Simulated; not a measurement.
The parent structure is MgSe in the rock salt structure (space group Fm-3m, No. 225; a = 5.508 Å). Axes: x, y, z lie along the cube axes.

Method: PBE (PAW; 420 eV plane waves; no SOC), earlier PAW set.

It is then changed as follows: the cell is stretched by 3.05 % along y with no lateral relaxation, atoms relaxed at fixed cell.

Problem. Predict the stress tensor and what it implies for the stiffness.

Solution. Stress of the strained cell less that of the base (GPa, compression positive):
```
  -0.97    0.00    0.00
   0.00   -2.90    0.00
   0.00    0.00   -0.97
```

Then −Δσ_ii/ε with ε = 0.0305 gives secant stiffness values (nonlinear terms included at this strain): C22 ≈ 95 GPa, C12 ≈ 32 GPa and C23 ≈ 32 GPa.

As a check, the harmonic strain energy −½ V₀ Δσ:ε is 5.8 meV/atom; the computed energy rise is 6.1 meV/atom.

Stability against distortions was not tested.
